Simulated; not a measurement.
**SnTe, response to strain and stress**

Base system: SnTe in the rock salt structure (space group Fm-3m, No. 225; a = 6.409 Å). Axes: x, y, z lie along the cube axes.

Strains are applied to the cell and any free atomic positions relax; under biaxial strain the out-of-plane vector relaxes too; under stress the whole cell relaxes.

Level of theory: PBE, PAW, 420 eV (no SOC), earlier PAW set.

Candidates:
(a) uniaxial stress, 1 GPa compression along z
(b) biaxial strain +1.55 %, plane normal [001], relaxed out of plane
(c) uniaxial strain ε_yy = −0.13 %

Notes on the quantities. energy relative to the base: free energy F.

Order them by energy relative to the base, highest first.

(b) biaxial strain +1.55 %, plane normal [001], relaxed out of plane (+5.5 meV/atom), (a) uniaxial stress, 1 GPa compression along z (+0.8 meV/atom), (c) uniaxial strain ε_yy = −0.13 % (0.0 meV/atom)

Beyond what the load breaks, stability against distortions was not tested. The final runs are not spin-polarised.
